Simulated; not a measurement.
Start from SnSe in the GeS type structure (space group Pnma, No. 62; a = 11.493 Å, b = 4.169 Å, c = 4.385 Å; layered, stacked along the Cartesian x axis).

The values are results of PBE-D3(BJ), spin-orbit coupling left out, not measurements.

Before the change:

```
Property                         Value
-----------------------------  -------
In-plane lattice parameter a   4.169 Å
Shortest interatomic distance  2.766 Å
```

The change: a free-standing slab of 2 layers (4 atoms, 2 a layer) is cut normal to the stacking axis, with 15 Å of vacuum and the in-plane cell relaxed.

Q: How does this affect the excess energy per area of both faces?

A: The excess energy per area of both faces (slab less bulk energy over the cell's area: twice a surface energy) amounts to 0.55 J/m².

Q: What does the calculation give for the thickness between the outermost nuclei after the change?

A: The thickness between the outermost nuclei amounts to 2.87 Å.

Q: What does the calculation give for the in-plane lattice parameter a after the change?

A: The in-plane lattice parameter a grows by 0.095 Å to 4.264 Å.

Q: Estimate the effect on the shortest interatomic distance.

A: The shortest interatomic distance falls by 0.041 Å to 2.725 Å.

The excess energy carries the mismatch between the slab's and the bulk's meshes. No phonon test of stability was made. The D3 term's C6 switches between coordination references near this geometry, which can add small steps to energies.
